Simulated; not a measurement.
Subject: the energy of one form of HgTe over another. The value is E(A) − E(B), in meV per atom.

A: HgTe (P3₂21), 6 atoms in the cell; this is a cell whose start was taken from, or built on, an entry of a structure database, and that this text hasn't matched to a measured one, k-point mesh 12×12×4 on the run's own vectors.
```
CELL_PARAMETERS angstrom
      4.52224     0.00000     0.00000
     -2.26112     3.91637     0.00000
      0.00000     0.00000    10.25294
ATOMIC_POSITIONS crystal
  Hg 0.65192 0.65192 0.00000
  Hg 0.34808 0.00000 0.66667
  Hg 0.00000 0.34808 0.33333
  Te 0.54385 0.54385 0.50000
  Te 0.45615 0.00000 0.16667
  Te 0.00000 0.45615 0.83333
```

B: HgTe (zinc blende, F-43m), 2 atoms in the cell, k-point mesh 10×10×10 on the run's own vectors.
```yaml
crystal:
  lattice:
    - [0.00000, 3.27307, 3.27307]
    - [3.27307, 0.00000, 3.27307]
    - [3.27307, 3.27307, 0.00000]
  atoms:
    - { symbol: Hg, position: [0.00000, 0.00000, 0.00000] }
    - { symbol: Te, position: [0.25000, 0.25000, 0.25000] }
```

Computed with an electronic-structure code (plane waves, PAW), its PAW set soft_1, cutoff 420 eV, 500 eV for r2SCAN. The structures are at rest with PBE+D3(BJ); other levels are single points on them. Neutral cells; Fermi-Dirac smearing of at most 0.05 eV in the solids, energies taken to zero width. The lattices are those relaxed with PBE+D3(BJ), so at other levels the solids can be strained, which adds to the spread. A dispersion term (D3(BJ), or D4 for r2SCAN) was computed beside these levels and is taken off wherever the name lacks it. Space groups of crystals are read within 0.01 Å. Nuclei at rest; no vibrational terms. The structures are the rest points that the relaxations reached, not proven lowest. The runs are scalar-relativistic, without spin-orbit coupling.

**Question.** What is the computed value (PBE+D3(BJ))?

**Answer.** -2 meV/atom for A less B, too close to call.

**Question.** What do the other levels give, and how wide is the spread?

**Answer.** 
```
Level      value (meV/atom)  less PBE+D3(BJ)
---------  ----------------  ---------------
PBE                      67               69
r2SCAN+D4                28               30
```

The levels shown span 69 meV/atom, from PBE+D3(BJ) (-2) to PBE (67).

The program is an electronic-structure code.
